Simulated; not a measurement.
Input:

```
CELL_PARAMETERS angstrom
      0.00000     2.69398     2.69398
      2.69398     0.00000     2.69398
      2.69398     2.69398     0.00000
ATOMIC_POSITIONS crystal
  Al 0.00000 0.00000 0.00000
  P  0.75000 0.75000 0.75000
```

Computed with r2SCAN with spin-orbit coupling, rigid bands (plane waves, PAW). Condition of this run: hydrostatic pressure 5 GPa (the target of the relaxation). How the cell was made: cell and atoms relaxed with r2SCAN, then loaded as said.

Task: Predict the hole conductivity mass (n e² τ/σ) at 300 K, by direction if it differs.

Result: 0.68 mₑ.

Task: Predict the electron conductivity mass (n e² τ/σ) at 300 K, by direction if it differs.

Result: 0.33 mₑ.

Task: And the band gap?

Result: 1.81 eV at this level; semilocal functionals usually fall short of the measured gap.

Rigid bands, one relaxation time for all states, no polarons.
